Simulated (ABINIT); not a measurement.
**Sensitivity of a calculation on HfO2 (P4_2/nmc, 6 atoms in the cell) to its settings**

```
CELL_PARAMETERS angstrom
      3.53525     0.00000     0.00000
      0.00000     3.53525     0.00000
      0.00000     0.00000     5.13876
ATOMIC_POSITIONS crystal
  Hf 0.50000 0.50000 0.50000
  Hf 0.00000 0.00000 0.00000
  O  0.00000 0.50000 0.69721
  O  0.00000 0.50000 0.19721
  O  0.50000 0.00000 0.80279
  O  0.50000 0.00000 0.30279
```

Base run A: PBEsol, norm-conserving pseudopotentials (PseudoDojo nc-sr-04 PBEsol standard) run with ABINIT 10.0.3, self-consistent single point.

Its settings: pseudos = [Hf.upf, O.upf]; ecut = 42 Ha; occopt = 7; tsmear = 0.00073499 Ha; ngkpt = 5 5 3; nshiftk = 1; shiftk = 0 0 0; potentials = PseudoDojo nc-sr-04 PBEsol standard; nband = 31; kptopt = 1; nstep = 50; tolvrs = 1e-12.

The starting cell comes from a database of computed structures (which also holds hypothetical and non-ambient phases and stackings), without a prior relaxation at this level. Its lattice was rescaled by a random factor within 2.5 % of one. Spin-orbit coupling is off. In the base run, with a pressure of about 4 GPa the cell is away from its equilibrium volume at this level.

ΔF is the free energy per atom less that of run A. A dash stands where there is no value to compare (another energy zero or no entropy term, no result, no spin, no clean gap, or a mesh too coarse for one). Absolute energies have different zeros for different potentials, functionals, Hubbard and dispersion terms and are not compared across them.

Runs:
- B: nband: 31 → 24
- C: ecut: 42 Ha → 29 Ha
- D: potentials: PseudoDojo nc-sr-04 PBEsol standard → PseudoDojo nc-sr-05 PBE standard; ixc: default → 14; vdw_xc: default → 7; vdw_tol: default → 1e-10 Ha [revPBE-D3(BJ)]
- E: lattice scaled by 1.015
- F: potentials: PseudoDojo nc-sr-04 PBEsol standard → PseudoDojo nc-sr-05 PBE standard; ixc: default → -106131 [BLYP]
- G: ngkpt: 5 5 3 → 5 5 4; shiftk: 0 0 0 → 0.5 0.5 0.5
- H: ecutsm: default → 0.1 Ha
- I: diemac: default → 2
- J: wfoptalg: default → 10
- K: npulayit: default → 20

```json
[
 {"run": "A", "ΔF (meV/atom)": "0.00", "pressure (GPa)": "3.71", "largest force (eV/Å)": "0.107"},
 {"run": "B", "ΔF (meV/atom)": "0.00", "pressure (GPa)": "3.71", "largest force (eV/Å)": "0.107"},
 {"run": "C", "ΔF (meV/atom)": "116.0", "pressure (GPa)": "-8.15", "largest force (eV/Å)": "0.116"},
 {"run": "D", "ΔF (meV/atom)": "–", "pressure (GPa)": "8.24", "largest force (eV/Å)": "0.171"},
 {"run": "E", "ΔF (meV/atom)": "6.3", "pressure (GPa)": "-7.48", "largest force (eV/Å)": "0.136"},
 {"run": "F", "ΔF (meV/atom)": "–", "pressure (GPa)": "19.93", "largest force (eV/Å)": "0.202"},
 {"run": "G", "ΔF (meV/atom)": "-0.20", "pressure (GPa)": "3.70", "largest force (eV/Å)": "0.108"},
 {"run": "H", "ΔF (meV/atom)": "0.00", "pressure (GPa)": "3.74", "largest force (eV/Å)": "0.107"},
 {"run": "I", "ΔF (meV/atom)": "0.00", "pressure (GPa)": "3.71", "largest force (eV/Å)": "0.107"},
 {"run": "J", "ΔF (meV/atom)": "0.00", "pressure (GPa)": "3.71", "largest force (eV/Å)": "0.107"},
 {"run": "K", "ΔF (meV/atom)": "0.00", "pressure (GPa)": "3.71", "largest force (eV/Å)": "0.107"}
]
```

Run D against A: The pressure goes from 3.71 to 8.24 GPa, the largest force goes from 0.107 to 0.171 eV/Å and the gap on the mesh goes from 4.758 to 4.974 eV.

Run E against A: The free energy rises by 6.3 meV/atom, the pressure goes from 3.71 to -7.48 GPa, the largest force goes from 0.107 to 0.136 eV/Å and the gap on the mesh goes from 4.758 to 4.600 eV.
